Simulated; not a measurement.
Si (diamond structure), cut as sphere centred on an atom, 35 atoms under the ending, 1.11 nm across, dimers on {100} faces where they fit, ended by OH. Cell contents Si35O36H36; atoms relaxed. k-points: zone centre alone; occupations: Fermi-Dirac, 0.020 eV; spin polarisation not allowed. Spin-orbit coupling is left out.

Problem. Estimate the electronic structure (gap or metallic character, levels against vacuum) that the program with PBE returns for this input.

Solution. 
| Quantity | Value |
|---|---|
| electronic character | not metallic |
| Kohn-Sham HOMO-LUMO gap | 1.59 eV |
| depth of the highest filled level under the vacuum level | 5.30 eV |
| depth of the lowest empty level under the vacuum level | 3.71 eV |
| weight of the highest filled level on the outer atoms and the ending | 0.96 |
| weight of the lowest empty level on the outer atoms and the ending | 0.85 |
| change of bonding against the cut | none |
| number of neighbours within 2.837 Å (ending not counted) | 2 for 6 atoms, 3 for 24 atoms, 4 for 5 atoms |
| mean Si-Si distance (least to greatest) | 2.370 Å (2.314 to 2.398) |
